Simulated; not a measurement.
# TiN: response to strain

The parent structure is TiN in the rock salt structure (space group Fm-3m, No. 225; a = 4.2474 Å; relaxed with 0.1 eV smearing). Axes: x, y, z lie along the cube axes.

Strains are applied to the cell and any free atomic positions relax; under biaxial strain the out-of-plane vector relaxes too.

Computed with PBE/PAW, no SOC, earlier PAW set.

Notes on the quantities. energy relative to the base: free energy F; pressure: mean of the normal stresses, compression positive.

| case | energy relative to the base | volume per atom | pressure | space group |
|---|---|---|---|---|
| base | 0 meV/atom | 9.58 Å³ | 0.0 GPa | Fm-3m (No. 225) |
| biaxial strain −0.64 %, plane normal [110], relaxed out of plane | (withheld) | (withheld) | (withheld) | Immm (No. 71) |
| isotropic strain −1.09 % | +9.1 meV/atom | 9.27 Å³ | 9.7 GPa | Fm-3m (No. 225) |
| isotropic strain +4.15 % | +112 meV/atom | 10.82 Å³ | -25.9 GPa | Fm-3m (No. 225) |
| uniaxial strain ε_xx = −0.34 % | +0.2 meV/atom | 9.55 Å³ | 1.0 GPa | I4/mmm (No. 139) |

Q: Complete the table.

A: 
- biaxial strain −0.64 %, plane normal [110], relaxed out of plane, energy relative to the base: +1.4 meV/atom
- biaxial strain −0.64 %, plane normal [110], relaxed out of plane, volume per atom: 9.49 Å³
- biaxial strain −0.64 %, plane normal [110], relaxed out of plane, pressure: 2.5 GPa

No phonon test of stability was made. The final runs are not spin-polarised. An odd electron count without spin: TiN.
